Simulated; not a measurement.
We consider NiAs-type NiAs, described by BLYP (plane waves, PAW).

Excerpt of the program's output:

```
Crystal: 4 atoms, lattice volume = 62.117 Å³
Basis set: ecut = 520 eV, 1651 PW (Γ), exchange–correlation on 60×60×80 points (8 copies of the dense FFT grid, shifted against one another)
Bands: 40, of which v1, the nominal top of the filled ones, is band 33 counted from 1 (32 counted from 0)
Symmetry: 24 space group operations
Space group: P63/mmc (ITA 194), of the structure as read, at distance tolerance 4.0e-5 Å
k-points: 259 of 3888
Functional: x = b88, c = lyp
SCF iter   1: F=—  HF=-21430.857298 eV  |F-HF|=—  |Δ(HF+E_count)|=         —  Δρ=2.45e-2  dr2=2.94e-1
SCF iter   2: F=—  HF=-21430.854567 eV  |F-HF|=—  |Δ(HF+E_count)|=   2.73e-3  Δρ=2.86e-2  dr2=2.84e-1
  ...
SCF iter   9: F=—  HF=-21430.814819 eV  |F-HF|=—  |Δ(HF+E_count)|=   5.94e-9  Δρ=1.12e-6  dr2=4.79e-10
SCF iter  10: F=-21430.814819 eV  HF=-21430.814819 eV  |F-HF|=1.46e-11  |Δ(HF+E_count)|=  4.00e-11  Δρ=2.60e-7  dr2=2.47e-11
SCF 1 converged in 10 iterations: F = -21430.814819 eV  dr2 = 2.47e-11
SCF converged after 10 iterations
Free energy (F): -21430.814819 eV
Internal energy: -21430.794518 eV  (E = F + TS)
E sigma→0 (E₀):  -21430.804669 eV
Fermi energy:    14.165022 eV
--- Forces (eV/Å), atoms counted from 1 ---
  atom   1  Ni    -0.00000000     0.00000000     0.00000000
  atom   2  Ni     0.00000000     0.00000000    -0.00000000
  atom   3  As     0.00000000    -0.00000000     0.00000000
  atom   4  As    -0.00000000     0.00000000     0.00000000
--- Stress (GPa, compression-positive) ---
        0.013381       0.000000       0.000000
       -0.000000       0.013381       0.000000
        0.000000       0.000000      -0.002319
  P = ⅓ Tr σ = 0.0081 GPa (0.081 kbar)
```

Write an input file that could have produced this run (the log leaves some choices open).

Several could match; the one computed here: 
Input:
```yaml
crystal:
  lattice:
    - [1.8595934743, -3.2209103789, 0.0]
    - [1.8595934743, 3.2209103789, 0.0]
    - [0.0, 0.0, 5.1854509447]
  atoms:
    - { symbol: Ni, position: [0.0, 0.0, 0.5] }
    - { symbol: Ni, position: [0.0, 0.0, 0.0] }
    - { symbol: As, position: [0.3333333333, 0.6666666667, 0.25] }
    - { symbol: As, position: [0.6666666667, 0.3333333333, 0.75] }
basis:
  ecutwfc: 520
  ecutrho_ratio: 4
  xc_grid: 2
kpoints:
  mp_grid: { grid: [18, 18, 12] }
hamiltonian:
  xc: blyp
  dispersion: none
  pseudopotentials: { kind: paw }
scf:
  occupations: { method: fermi_dirac, width: 0.05 }
  convergence: { dr2_threshold: 0.0000000004 }
output:
  forces: true
  stress: true
  eigenvalues: true
```

The PAW data were made under PBE.

The program is a first-principles code.
